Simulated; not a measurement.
**Pt, response to strain**

Base system: Pt in the fcc (Cu type) structure (space group Fm-3m, No. 225; a = 3.9418 Å; relaxed with 0.1 eV smearing). Axes: x, y, z lie along the cube axes.

Strains are applied to the cell and any free atomic positions relax; under biaxial strain the out-of-plane vector relaxes too.

The values are results of plane-wave PAW DFT at the r2SCAN level (unnamed code 500 eV), no spin-orbit coupling, not measurements.

Candidates:
(a) biaxial strain −2.08 %, plane normal [111], relaxed out of plane
(b) biaxial strain −0.83 %, plane normal [111], relaxed out of plane
(c) biaxial strain −1.67 %, plane normal [111], relaxed out of plane

Notes on the quantities. energy relative to the base: free energy F.

Task: Order them by energy relative to the base, lowest first.

Result: (b) biaxial strain −0.83 %, plane normal [111], relaxed out of plane (+2.2 meV/atom), (c) biaxial strain −1.67 %, plane normal [111], relaxed out of plane (+9.2 meV/atom), (a) biaxial strain −2.08 %, plane normal [111], relaxed out of plane (+15 meV/atom)

Stability against distortions was not tested. All final runs are without spin polarisation.
